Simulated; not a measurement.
```yaml
crystal:
  lattice:
    - [3.39199, 0.00000, 0.00000]
    - [-1.69600, 2.93755, 0.00000]
    - [0.00000, 0.00000, 22.30252]
  atoms:
    - { symbol: B, position: [0.00000, 0.00000, 0.99971] }
    - { symbol: As, position: [0.00000, 0.00000, 0.09395] }
    - { symbol: B, position: [0.66667, 0.33333, 0.12533] }
    - { symbol: As, position: [0.66667, 0.33333, 0.21853] }
    - { symbol: B, position: [0.33333, 0.66667, 0.24970] }
    - { symbol: As, position: [0.33333, 0.66667, 0.34297] }
    - { symbol: B, position: [0.00000, 0.00000, 0.37424] }
    - { symbol: As, position: [0.00000, 0.00000, 0.46839] }
    - { symbol: B, position: [0.33333, 0.66667, 0.49989] }
    - { symbol: As, position: [0.33333, 0.66667, 0.59389] }
    - { symbol: B, position: [0.00000, 0.00000, 0.62535] }
    - { symbol: As, position: [0.00000, 0.00000, 0.71944] }
    - { symbol: B, position: [0.33333, 0.66667, 0.75084] }
    - { symbol: As, position: [0.33333, 0.66667, 0.84405] }
    - { symbol: B, position: [0.66667, 0.33333, 0.87522] }
    - { symbol: As, position: [0.66667, 0.33333, 0.96849] }
```

Computed with PBE (plane waves to 420 eV, PAW). Scalar-relativistic, without spin–orbit coupling; PBE gaps are too small against experiment. Its k-point mesh 9×9×2, Fermi–Dirac width 0.01 eV.

Task: Which polytype is this, and how does it compare with the cubic form?

Result: BAs 8H (hcchhhcc), stacking ACBABABC, hexagonality 50 %, space group P3m1 (a stacking that need not occur in nature); +3.2 meV/atom against 3C, layer spacing over a = 0.8219 (ideal 0.8165).
